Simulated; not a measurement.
C_O in HfSiO4 (I4_1/amd): one set of geometries, relaxed with PBE, evaluated (PAW, plane waves to 420 eV, 500 eV under r2SCAN) with PBE, r2SCAN.

Cell and caveats: 96-site cell; 2×2×2 shifted k-points; start: the O site; charged states image-corrected; no spin–orbit coupling; energies good to tenths of an eV; flagged in the runs: a host whose relaxation on this sampling wasn't shown to rest, a strain field that reaches the edge of the cell.

```tsv
quantity	PBE	r2SCAN
host gap (eV)	5.31	?
ε(0/−1) above the VBM (eV)	2.29	?
ε(−1/−2) above the VBM (eV)	3.20	?
neutral formation energy against graphite, O2 molecule in a box (eV)	8.70	?
largest moment on one atom at charge 0 (μB)	0.75	?
largest moment on one atom at charge −1 (μB)	0.33	?
```

Task: Given the lower rungs, what does r2SCAN give?

Result: 
- host gap (eV), r2SCAN: 5.87
- ε(0/−1) above the VBM (eV), r2SCAN: 2.69
- ε(−1/−2) above the VBM (eV), r2SCAN: 3.69
- neutral formation energy against graphite, O2 molecule in a box (eV), r2SCAN: 8.79
- largest moment on one atom at charge 0 (μB), r2SCAN: 0.80
- largest moment on one atom at charge −1 (μB), r2SCAN: 0.35

The program is an electronic-structure code.
